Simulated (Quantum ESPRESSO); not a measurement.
A working Quantum ESPRESSO input for ZnO (P6_3mc, 8 atoms in the cell) (DFT, PBE, plane waves, PSlibrary PAW (PBE) pseudopotentials):

```fortran
&CONTROL
 calculation = 'scf',
 prefix = 'zno',
 outdir = './tmp',
 pseudo_dir = './',
 verbosity = 'high',
 tprnfor = .true.,
 tstress = .true.,
/
&SYSTEM
 ibrav = 0,
 nat = 8,
 ntyp = 2,
 ecutwfc = 55,
 ecutrho = 330,
 occupations = 'smearing',
 smearing = 'cold',
 degauss = 0.0073499,
/
&ELECTRONS
 conv_thr = 1.0e-11,
 mixing_beta = 0.5,
/
ATOMIC_SPECIES
Zn    65.3800  Zn.pbe-dn-kjpaw_psl.1.0.0.UPF
O     15.9990  O.pbe-n-kjpaw_psl.0.1.UPF
ATOMIC_POSITIONS {crystal}
Zn    0.0000000000    0.0000000000    0.0000000000
Zn    0.0000000000    0.0000000000    0.5000000000
Zn    0.6666666667    0.3333333333    0.7501800000
Zn    0.3333333333    0.6666666667    0.2501800000
O     0.0000000000    0.0000000000    0.8121600000
O     0.0000000000    0.0000000000    0.3121600000
O     0.6666666667    0.3333333333    0.5632900000
O     0.3333333333    0.6666666667    0.0632900000
K_POINTS {automatic}
8 8 2  0 0 0
CELL_PARAMETERS {bohr}
   5.8718895610     0.0000000000     0.0000000000
  -2.9359447805     5.0852055281     0.0000000000
   0.0000000000     0.0000000000    19.2230594788
```

The run converged in 14 iterations: free energy E − TS -15534.1790 eV; top of the valence band (on the code's own zero) 9.12 eV; gap on the k-point mesh 0.86 eV; pressure 25.04 GPa; largest force (vector length) 0.118 eV/Å. Each of these slips is then made, one at a time:

(1)
```diff
- nat = 8,
+ nat = 7,
```

(2)
```diff
+ electron_maxstep = 2,
```

Problem. How does each altered input end?

Solution. 
(1) An atom count that does not match the list of atoms. The run converged in 16 iterations without an error; against the sound input the pressure goes from 25.04 to 16.31 GPa, the largest force goes from 0.118 to 1.763 eV/Å and no clean gap remains on the mesh (levels overlap or are partly filled), against 0.86 eV before. The full log also holds: “Warning: card O     0.3333333333    0.6666666667    0.0632900000 ignored”.

(2) An iteration limit that is too low. The run ended unconverged after 2 iterations.

The starting cell was generated: these elements placed on a structure prototype, without a prior relaxation; it need not be a known phase or ordering of this composition. Its lattice was rescaled by a random factor within 2.5 % of one. In the base run, with a pressure of about 25 GPa the cell is away from its equilibrium volume at this level.

Left out of this page: 3 runs of the series outside the window shown, repeating another row's setting, or not comparable; 1 run of the series unsound by tests on forces, stress, charge or solver warnings.
